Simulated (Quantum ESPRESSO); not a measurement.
# Short convergence ladders for Hf (P-3m1, 2 atoms in the cell)

```
Hf
1.0
    1.60298    -2.77643     0.00000
    1.60298     2.77643     0.00000
    0.00000     0.00000     5.07525
Hf
2
Direct
  0.33333   0.66667   0.25985
  0.66667   0.33333   0.75000
```

Base method: PBE, PseudoDojo standard norm-conserving (PBE) pseudopotentials (plane waves; Quantum ESPRESSO).

Base settings: ecutwfc = 60 Ry; occupations = smearing; smearing = fermi-dirac; degauss = 0.0073499 Ry; potentials = {Hf: Hf.upf}; K_POINTS = automatic 8 8 5 0 0 0; conv_thr = 1e-10 Ry.

The count of work is k-points × plane waves × bands × iterations; it is no time. Core times come from one kind of shared machine, to one figure; runs under 30 s give none.

**The k-point mesh**

Only quantities that move along the ladder and can be compared are tabulated.

```csv
K_POINTS,free energy less the last step's (meV/atom),pressure (GPa),largest difference of a force vector from the last step's (eV/Å),count of work / last
automatic 2 2 1 0 0 0,-460.36,-1.88,0.097,0.0076
automatic 2 2 2 0 0 0,-397.77,-8.50,0.328,0.015
automatic 3 3 2 0 0 0,-21.96,-0.69,0.059,0.023
automatic 4 4 3 0 0 0,18.70,0.37,0.017,0.034
automatic 6 6 3 0 0 0,17.76,0.48,0.011,0.065
automatic 7 7 4 0 0 0,0.12,0.03,0.001,0.12
automatic 8 8 5 0 0 0,-1.05,-0.06,0.004,0.15
automatic 17 17 9 0 0 0,0.00,-0.06,0.000,1.0
```

Coarsest K_POINTS that holds the forces within 0.02 eV/Å of the last step, with all finer ones: automatic 4 4 3 0 0 0, at 0.034 of the last step's count of work; the step before is off by 0.059 eV/Å.

Coarsest K_POINTS that holds the free energy within 5 meV/atom of the last step, with all finer ones: automatic 7 7 4 0 0 0, at 0.12 of the last step's count of work; the step before is off by 18 meV/atom.

Coarsest K_POINTS that holds the pressure within 1 GPa of the last step, with all finer ones: automatic 3 3 2 0 0 0, at 0.023 of the last step's count of work; the step before is off by 8.4 GPa.

Two neighbours can agree and both be off: automatic 4 4 3 0 0 0 and automatic 6 6 3 0 0 0 differ by 0.94 meV/atom in the free energy, yet lie about 18 meV/atom from the last step.

**The k-point mesh at a smearing width of 0.05 eV**

In this ladder: degauss = 0.0036749 Ry.

The second cell is the first with its lattice scaled by 0.98.

Only quantities that move along the ladder and can be compared are tabulated.

```tsv
K_POINTS	free energy less the last step's (meV/atom)	energy of the compressed cell less the first (meV/atom)	pressure (GPa)	largest difference of a force vector from the last step's (eV/Å)	count of work / last	core time / last (rough)
automatic 4 4 3 0 0 0	23.19	32.12	0.23	0.015	0.038	–
automatic 6 6 4 0 0 0	12.36	29.10	0.12	0.048	0.11	–
automatic 9 9 5 0 0 0	-1.52	26.73	-0.27	0.008	0.21	0.4
automatic 13 13 7 0 0 0	0.07	28.38	-0.08	0.009	0.54	0.7
automatic 16 16 9 0 0 0	0.00	27.91	-0.11	0.000	1.0	1
```

Coarsest K_POINTS that holds the forces within 0.02 eV/Å of the last step, with all finer ones: automatic 9 9 5 0 0 0, at 0.21 of the last step's count of work and about 0.4 of the last step's time; the step before is off by 0.048 eV/Å.

Coarsest K_POINTS that holds the pressure within 0.1 GPa of the last step, with all finer ones: automatic 13 13 7 0 0 0; the step before is off by 0.16 GPa.

Coarsest K_POINTS that holds the free energy within 5 meV/atom of the last step, with all finer ones: automatic 9 9 5 0 0 0, at 0.21 of the last step's count of work and about 0.4 of the last step's time; the step before is off by 12 meV/atom.

**The SCF threshold**

The mesh stays at the base's, so the ladder's end is converged at best in this setting alone.

Only quantities that move along the ladder and can be compared are tabulated.

```csv
conv_thr,free energy less the last step's (meV/atom),largest difference of a force vector from the last step's (eV/Å),count of work / last
0.0073 Ry,19.53,0.091,0.14
7.3e-05 Ry,0.17,0.207,0.29
7.3e-07 Ry,0.00,0.003,0.57
7.3e-09 Ry,0.00,0.000,0.71
1e-10 Ry,0.00,0.000,0.79
7.3e-14 Ry,0.00,0.000,1.0
```

Coarsest conv_thr that holds the free energy within 0.5 meV/atom of the last step, with all finer ones: 7.3e-05 Ry, at 0.29 of the last step's count of work; the step before is off by 20 meV/atom.

Coarsest conv_thr that holds the forces within 0.01 eV/Å of the last step, with all finer ones: 7.3e-07 Ry; the step before is off by 0.21 eV/Å.

On the base run: the starting cell has typed, rounded lattice constants, without a prior relaxation at this level. Its lattice was rescaled by up to half a per cent. One atom was moved a little off its site on purpose.
